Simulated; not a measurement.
An input (PBE/PAW, no spin-orbit coupling):

Input:
```yaml
crystal:
  lattice:
    - [-3.0049478549, 3.0049478549, 2.4372559061]
    - [3.0049478549, -3.0049478549, 2.4372559061]
    - [3.0546364461, 3.0546364461, -2.4372559061]
  atoms:
    - { symbol: Al, position: [0.6582754094, 0.1582754094, 0.8165508188] }
    - { symbol: Al, position: [0.8417245906, 0.6582754094, 0.5] }
    - { symbol: Al, position: [0.1582754094, 0.3417245906, 0.5] }
    - { symbol: Al, position: [0.3417245906, 0.8417245906, 0.1834491812] }
    - { symbol: Cu, position: [0.25, 0.25, 0] }
    - { symbol: Cu, position: [0.75, 0.75, 0] }
basis: { ecutwfc: 420, ecutrho_ratio: 4, xc_grid: 2, fft_grid_basis: typed }
kpoints: { mp_grid: { grid: [12, 12, 12] } }
hamiltonian:
  xc: pbe
  dispersion: none
  pseudopotentials: { kind: paw }
scf: { occupations: { method: fermi_dirac, width: 0.05 }, convergence: { dr2_threshold: 0.0000000006 } }
relax: { f_tol: 0.005, max_steps: 50 }
output: { forces: true, stress: true }
checkpoint: { write: state.ck, write_every: 1000 }
```

Q: Which set-up lines will the program print for symmetry, k-points, plane waves at Γ and bands?

A: Space group Fmmm (ITA 69) with 8 operations, k-points 280 of 1728, 1729 plane waves at Γ, 31 bands.

Relaxations keep the symmetry of their start, so a distortion to a lower symmetry or another phase is not found. The cell is tetragonal Al2Cu (I4/mcm) under a small xy shear, which lowers its symmetry to Fmmm. Run without spin polarisation.
